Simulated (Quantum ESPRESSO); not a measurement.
**Cost against accuracy: conv_thr for TiAl (P1, 2 atoms in the cell)**

```
TiAl
1.0
    2.81075     0.00000     0.00000
    0.00000     2.81075     0.00000
    0.00000     0.00000     4.06642
Ti Al
1 1
Direct
  0.50567   0.49895   0.49752
  0.99433   0.00105   0.00248
```

Level of theory: PBE, GBRV 1.5 ultrasoft (PBE) pseudopotentials (plane waves; Quantum ESPRESSO 7.5).

Base settings: ecutwfc = 50 Ry; ecutrho = 400 Ry; occupations = smearing; smearing = fd; degauss = 0.0073499 Ry; potentials = {Ti: ti_pbe_v1.4.uspp.F.UPF, Al: al_pbe_v1.uspp.F.UPF}; K_POINTS = automatic 8 8 6 1 1 1; conv_thr = 1e-10 Ry.

Misses are taken against the tightest run, 7.3e-14 Ry, which need not be fully converged itself. The energy is the free energy per atom.

The count of work is k-points × plane waves × bands × iterations; it is no time, and leaves out set-up, grids and terms that scale otherwise. 

The starting cell comes from a database of computed structures (which also holds hypothetical and non-ambient phases and stackings), without a prior relaxation at this level. Its atoms were displaced at random from the sites of space group no. 123. Spin polarisation is off.

```csv
conv_thr,energy less reference (meV/atom),pressure less reference (GPa),largest difference in the force on any atom (eV/Å),count of work / reference
0.0073 Ry,13.93,-33.76,0.036,0.29
0.00073 Ry,0.55,6.65,0.016,0.36
7.3e-05 Ry,0.10,2.88,0.013,0.43
7.3e-06 Ry,0.00,0.53,0.002,0.50
7.3e-07 Ry,0.00,0.53,0.002,0.50
7.3e-08 Ry,0.00,0.06,0.000,0.57
7.3e-10 Ry,0.00,-0.01,0.000,0.71
1e-10 Ry,0.00,-0.01,0.000,0.71
7.3e-12 Ry,0.00,0.00,0.000,0.86
7.3e-14 Ry,0.00,0.00,0.000,1.0
```

Coarsest setting among those run that, with all tighter ones, holds the energy within 5 meV/atom of the reference: 0.00073 Ry, off by 0.55 meV/atom; it needs 0.36 of the reference's count of work.

Coarsest setting among those run that, with all tighter ones, holds the energy within 0.5 meV/atom of the reference: 7.3e-05 Ry, off by 0.10 meV/atom; it needs 0.43 of the reference's count of work.

The step from 0.0073 Ry to 7.3e-12 Ry: it takes the miss in the energy from 14 to 0.00 meV/atom, for 3.0 times the count of work.
